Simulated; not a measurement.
(PbTiO3)4/(LaScO3)4 cubic perovskite (001) superlattice on PbTiO3 (PbTiO3 and LaScO3 held in this type, which need not be the stable form; untilted, as the cell's symmetry holds it, where a distortion can lie lower; ending in P4mm with a mean c/a of 1.11, so no longer cubic)

A (001) superlattice of 4 unit cells of PbTiO3 and 4 of LaScO3 (both in the cubic perovskite type), in-plane lattice that of PbTiO3; the cell holds Pb4O24Ti4La4Sc4 (PbTiO3 and LaScO3 held in this type, which need not be the stable form; untilted, as the cell's symmetry holds it, where a distortion can lie lower; ending in P4mm with a mean c/a of 1.11, so no longer cubic).

The numbers are results of PBE (plane waves to 420 eV, PAW), not measurements. Spin–orbit coupling is left out; the runs are not spin-polarised; with elements this heavy it can move edges by tenths of an eV. Its k-point mesh 9×9×1, Fermi–Dirac width 0.05 eV.

* **period**: 35.24 Å
* **in-plane lattice vector**: 3.967 Å
* **strain of bulk LaScO3 held on this lattice, in plane and along the normal**: -2.56 %, then +1.30 % (the bulk only: in the relaxed superlattice the LaScO3 layer is strongly polar, with cations and oxygens shifted apart along the normal, and is stretched far more in that direction)
* **band offsets**: not given, since the middle of a layer isn't like its bulk (the averaged potential bends, or planes rumple or pair)

```xyz
40
Lattice="3.9665 0.0000 0.0000 0.0000 3.9665 0.0000 0.0000 0.0000 35.2444" Properties=species:S:1:pos:R:3 pbc="T T T"
Pb     0.0000     0.0000     0.7963
O      1.9833     1.9833     0.4126
Ti     1.9833     1.9833     2.6111
O      1.9833     0.0000     2.4110
O      0.0000     1.9833     2.4110
Pb     0.0000     0.0000     4.8065
O      1.9833     1.9833     4.4488
Ti     1.9833     1.9833     6.7147
O      1.9833     0.0000     6.4842
O      0.0000     1.9833     6.4842
Pb     0.0000     0.0000     8.8769
O      1.9833     1.9833     8.5354
Ti     1.9833     1.9833    10.8011
O      1.9833     0.0000    10.5671
O      0.0000     1.9833    10.5671
Pb     0.0000     0.0000    12.9743
O      1.9833     1.9833    12.6197
Ti     1.9833     1.9833    14.8952
O      1.9833     0.0000    14.6940
O      0.0000     1.9833    14.6940
La     0.0000     0.0000    17.2953
O      1.9833     1.9833    16.6762
Sc     1.9833     1.9833    19.3085
O      1.9833     0.0000    18.6902
O      0.0000     1.9833    18.6902
La     0.0000     0.0000    22.1021
O      1.9833     1.9833    21.2664
Sc     1.9833     1.9833    24.0952
O      1.9833     0.0000    23.4837
O      0.0000     1.9833    23.4837
La     0.0000     0.0000    26.8873
O      1.9833     1.9833    26.0520
Sc     1.9833     1.9833    28.8811
O      1.9833     0.0000    28.2693
O      0.0000     1.9833    28.2693
La     0.0000     0.0000    31.6718
O      1.9833     1.9833    30.8377
Sc     1.9833     1.9833    33.6799
O      1.9833     0.0000    33.0510
O      0.0000     1.9833    33.0510
```
